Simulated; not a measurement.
Subject: the formation energy of V_Li in Li (bcc, Im-3m). Reaction: 53 Li (bcc) → cell A.

A: a supercell of 54 sites of Li (bcc, Im-3m) with one empty Li site amid 8 Li; spin state with PBE: run without spin.

The program with PAW potentials; structures come from PBE relaxations, nuclei static, no net charge. The program runs with its default PAW set. Other levels take these structures. The lattices are those relaxed with PBE, so at other levels the solids can be strained, which adds to the spread. Larger cells are relaxed from a start prepared with the learned potential CHGNet, on a coarser mesh till forces fall under 0.03 eV/Å, which some starts already meet. A dispersion term was computed beside PBE (D3(BJ)) and r2SCAN (D4) only and is taken off, so no level here includes one. The PAW files were made for PBE and serve at the other functionals too. Space groups of crystals are read within 0.01 Å. Mesh and cell size may move defect energies by 0.1 eV or more. Cell A has symmetry Pm-3m within 0.02 Å and got no random move, so less symmetric positions, which may lie lower, weren't tried.

Measured vacancy formation enthalpy: 0.40 eV (as tabulated in arXiv:2406.09527). It comes from high temperatures and an isolated vacancy, so it sets the scale and ranks no level.

### Question
What do the levels (PBE, LDA, PBEsol, RPBE, r2SCAN) give beside the measured value?

### Answer
```json
[
 {"Level": "PBE", "computed (eV)": "0.53", "computed less measured": "0.13"},
 {"Level": "LDA", "computed (eV)": "0.60", "computed less measured": "0.20"},
 {"Level": "PBEsol", "computed (eV)": "0.54", "computed less measured": "0.14"},
 {"Level": "RPBE", "computed (eV)": "0.48", "computed less measured": "0.08"},
 {"Level": "r2SCAN", "computed (eV)": "0.53", "computed less measured": "0.13"}
]
```

The levels shown span 0.12 eV, from RPBE (0.48) to LDA (0.60).
